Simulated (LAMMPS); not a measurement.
Surface tension of liquid Ni over temperature.

Method: classical MD, pair style eam, the elements' _u3.eam files (universal-3 set of Foiles, Baskes and Daw) (LAMMPS).

```
T (K)  surface tension  excess energy
-----  ---------------  -------------
1730   0.86 ± 0.03 N/m       1.3 J/m²
1990   0.77 ± 0.03 N/m       1.3 J/m²
2330   0.70 ± 0.02 N/m       1.3 J/m²
```

The ± values are statistical; the model's systematic error is not in them.
